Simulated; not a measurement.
Base system: WC (space group P-6m2, No. 187; a = 2.922 Å, c = 2.846 Å; relaxed with 0.1 eV smearing). Axes: x lies along a and z along c of the hexagonal cell.

Computed with PBE (PAW; 420 eV plane waves; no SOC).

Strains are applied to the cell and any free atomic positions relax.

One change was made to it. Results:

```json
[
 {"quantity": "energy relative to the base (free energy F)", "base": "0 meV/atom", "after": "+14 meV/atom"},
 {"quantity": "shortest interatomic distance", "base": "2.207 Å", "after": "2.213 Å"}
]
```

### Question
What was done to the base?
A) uniaxial strain ε_xx = +2.50 %
B) uniaxial strain ε_xx = +1.50 %
C) uniaxial strain ε_xx = +0.50 %
D) uniaxial strain ε_xx = +3.00 %
E) uniaxial strain ε_xx = −1.50 %

### Answer
A, uniaxial strain ε_xx = +2.50 %. For comparison, the energy relative to the base in the other runs: uniaxial strain ε_xx = +3.00 % gives +19 meV/atom; uniaxial strain ε_xx = +0.50 % gives +0.6 meV/atom; uniaxial strain ε_xx = +1.50 % gives +5.0 meV/atom; uniaxial strain ε_xx = −1.50 % gives +5.4 meV/atom.

No phonon test of stability was made. All final runs are without spin polarisation.
